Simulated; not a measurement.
Take MgO in the rock salt structure (space group Fm-3m, No. 225; a = 4.215 Å) as the base.

It is then changed as follows: every Mg is replaced by Sr, then cell and atoms are relaxed.

Levels (PAW, earlier PAW set): PBEsol (420 eV, no spin-orbit coupling); PBEsol+SOC (420 eV, with spin-orbit coupling).

The geometry is relaxed with PBEsol.

| Property | Value |
|---|---|
| PBEsol valence-band top at Γ | 0.00, 0.00, 0.00 eV |
| PBEsol width of the top valence band | 1.15 eV |
| PBEsol band gap | 3.20 eV |
| PBEsol pressure | 0.00 GPa |

With PBEsol+SOC at the same geometry, the valence-band top at Γ (three highest Kramers pairs, from the VBM) goes from 0.00, 0.00, 0.00 eV to 0.00, 0.00, -0.06 eV; the width of the top valence band is nearly the same (1.15 eV against 1.16 eV); the band gap shrinks by 0.02 eV to 3.18 eV; the pressure is still 0.00 GPa. The threefold valence maximum splits by Δso ≈ 0.06 eV.

Single points use the geometry relaxed with PBEsol. Differences between runs with and without spin-orbit coupling are approximate. No phonon test of stability was made.
